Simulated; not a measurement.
Starting geometry of a relaxation of a model of amorphous Zr₂₀O₄₃Lu₂, as a machine-learned potential (CHGNet) left it. It is a model cell: composition and starting density were chosen by hand, and all elements were melted together.

```
CELL_PARAMETERS angstrom
      9.44175     0.00000     0.00000
      0.00000     9.44175     0.00000
      0.00000     0.00000     9.44175
ATOMIC_POSITIONS crystal
  Zr 0.17379 0.76896 0.17512
  Zr 0.05727 0.36547 0.69529
  Zr 0.27313 0.95924 0.74777
  Zr 0.71365 0.49399 0.84955
  Zr 0.85645 0.56925 0.18470
  Zr 0.80146 0.17201 0.94946
  Zr 0.55285 0.38861 0.51705
  Zr 0.80494 0.64784 0.53429
  Zr 0.63657 0.90211 0.71927
  Zr 0.39244 0.30339 0.86954
  Zr 0.89266 0.26775 0.34611
  Zr 0.17088 0.66345 0.54541
  Zr 0.95321 0.98783 0.56903
  Zr 0.91962 0.80018 0.91988
  Zr 0.77167 0.92359 0.22117
  Zr 0.24206 0.40326 0.28492
  Zr 0.35761 0.00387 0.40642
  Zr 0.47899 0.95818 0.05667
  Zr 0.16241 0.11449 0.06381
  Zr 0.31422 0.61390 0.91536
  O  0.58451 0.61376 0.50514
  O  0.03403 0.89909 0.75850
  O  0.09873 0.25013 0.23025
  O  0.83262 0.32891 0.14283
  O  0.87100 0.59072 0.96652
  O  0.53428 0.91406 0.27605
  O  0.39135 0.16451 0.06677
  O  0.70292 0.86672 0.99728
  O  0.75713 0.88299 0.54169
  O  0.18458 0.99802 0.54870
  O  0.39228 0.73706 0.09366
  O  0.94523 0.79401 0.14914
  O  0.20524 0.17026 0.83676
  O  0.25235 0.93293 0.97858
  O  0.45824 0.28044 0.66979
  O  0.66380 0.09907 0.11935
  O  0.37661 0.20597 0.37229
  O  0.64468 0.53579 0.13798
  O  0.73126 0.44281 0.64331
  O  0.20874 0.97764 0.23669
  O  0.00159 0.77844 0.48081
  O  0.29473 0.73765 0.37365
  O  0.50104 0.53506 0.84000
  O  0.19220 0.45100 0.49520
  O  0.22918 0.44531 0.80078
  O  0.78089 0.05687 0.76059
  O  0.97882 0.21434 0.55429
  O  0.10189 0.56457 0.22860
  O  0.28365 0.73645 0.72060
  O  0.67469 0.26941 0.38374
  O  0.89267 0.04452 0.34755
  O  0.12097 0.69992 0.96903
  O  0.75291 0.71524 0.75881
  O  0.33046 0.43388 0.06087
  O  0.45051 0.45629 0.32480
  O  0.99304 0.56495 0.65530
  O  0.48087 0.00011 0.84542
  O  0.45574 0.94258 0.59245
  O  0.87510 0.48425 0.39075
  O  0.61800 0.30321 0.93310
  O  0.90616 0.32973 0.84586
  O  0.95776 0.03694 0.02363
  O  0.74850 0.72377 0.31053
  Lu 0.52078 0.67106 0.29056
  Lu 0.57307 0.31627 0.17287
```

Level of theory: PBE, scalar-relativistic without spin-orbit coupling (plane waves to 420 eV, PAW). Sampling: the zone centre alone; Fermi-Dirac width 0.02 eV; no spin polarisation. The cell may change its volume and shape.

Cut-offs for bonds: Zr-Zr 3.41 Å, Zr-O 2.68 Å, Zr-Lu 3.76 Å, O-O 1.58 Å, O-Lu 2.78 Å, Lu-Lu 4.11 Å. Two cations that share two anions don't count as bonded, nor two that share one unless they lie closer than Zr-Zr 3.32 Å, Zr-Lu 3.66 Å, Lu-Lu 4.00 Å.

What does the relaxation do?

The energy falls by 12 meV/atom in 27 steps, and the largest force component goes from 0.46 to 0.009 eV/Å. The calculation finished and met its thresholds. The volume changes by -2.2 %, to 822.9 Å³ (the energy change holds a step of up to some meV/atom where a fresh plane-wave basis is taken at the new cell). Stress components of up to 0.1 GPa stay. Mean coordination at one set of cut-offs (metal atoms count anions alone where O, N, F or Cl are present): Zr 6.30 to 6.30, O 3.28 to 3.30, Lu 7.50 to 8.00.

How do the atoms move (Å, apart from the cell's own change and a common shift)?


| atom | dx | dy | dz |
|---|---|---|---|
| O29 | -0.07 | 0.26 | -0.40 |
| Zr2 | -0.31 | 0.22 | -0.01 |
| Zr4 | -0.13 | -0.12 | 0.32 |
| O53 | 0.02 | 0.34 | -0.12 |
| Zr9 | -0.01 | 0.16 | -0.30 |
| Zr7 | 0.07 | 0.18 | 0.24 |
| O43 | -0.06 | -0.16 | -0.23 |
| O56 | 0.01 | 0.26 | 0.09 |
| O36 | 0.18 | 0.01 | 0.20 |
| Zr15 | 0.00 | -0.02 | 0.27 |
| O39 | 0.18 | 0.10 | 0.16 |
| O45 | -0.17 | -0.17 | 0.06 |
| O37 | -0.06 | 0.06 | -0.21 |
| O28 | -0.01 | -0.02 | 0.22 |
| O50 | -0.01 | 0.09 | 0.20 |
| O51 | 0.19 | 0.09 | -0.03 |
| O33 | 0.09 | -0.18 | 0.08 |
| O38 | -0.02 | -0.09 | -0.19 |
| O54 | 0.12 | -0.15 | 0.02 |
| Zr20 | -0.08 | -0.15 | -0.08 |
| Lu65 | -0.11 | -0.11 | 0.11 |
| O31 | -0.01 | -0.16 | -0.10 |
| O27 | 0.07 | -0.16 | -0.01 |
| Zr17 | -0.05 | 0.16 | -0.06 |
| Zr18 | 0.07 | -0.16 | -0.03 |
| Zr10 | -0.05 | -0.16 | 0.00 |
| O61 | -0.05 | -0.05 | 0.15 |
| O55 | 0.02 | 0.02 | 0.16 |
| O62 | 0.10 | 0.00 | -0.13 |
| O21 | 0.03 | 0.11 | 0.11 |
| O58 | -0.13 | -0.01 | -0.08 |
| O63 | 0.02 | -0.15 | -0.03 |
| O44 | -0.04 | 0.14 | 0.02 |
| O48 | 0.00 | 0.00 | -0.13 |
| O60 | -0.04 | -0.12 | 0.03 |
| O46 | 0.09 | -0.02 | -0.09 |
| O30 | -0.04 | 0.12 | 0.00 |
| O42 | -0.05 | -0.08 | -0.07 |
| O34 | 0.06 | -0.10 | 0.02 |
| Zr13 | 0.03 | 0.12 | 0.01 |
| O57 | 0.08 | -0.07 | -0.05 |
| O47 | -0.02 | 0.10 | 0.05 |
| O25 | -0.06 | 0.06 | -0.06 |
| Zr6 | 0.01 | -0.10 | 0.04 |
| Zr19 | 0.06 | -0.07 | 0.05 |
| Zr5 | 0.09 | -0.05 | -0.01 |
| O59 | 0.09 | -0.01 | 0.05 |
| O49 | 0.08 | -0.06 | 0.00 |
| O52 | -0.02 | -0.01 | -0.09 |
| O41 | -0.06 | 0.06 | -0.04 |
| O35 | 0.01 | -0.08 | -0.04 |
| O23 | 0.03 | 0.07 | -0.05 |
| Zr12 | -0.01 | 0.09 | -0.01 |
| O22 | 0.06 | -0.03 | -0.05 |
| Lu64 | -0.02 | -0.06 | -0.04 |
| O26 | -0.06 | -0.02 | 0.00 |
| Zr3 | -0.02 | -0.06 | 0.02 |
| O24 | 0.00 | 0.06 | 0.03 |
| O40 | -0.01 | -0.05 | 0.04 |
| O32 | 0.01 | 0.06 | 0.01 |
| Zr8 | 0.03 | 0.05 | 0.01 |
| Zr14 | -0.03 | 0.00 | -0.04 |
| Zr11 | -0.05 | -0.01 | 0.01 |
| Zr16 | -0.02 | 0.04 | 0.02 |
| Zr1 | -0.02 | 0.00 | -0.04 |
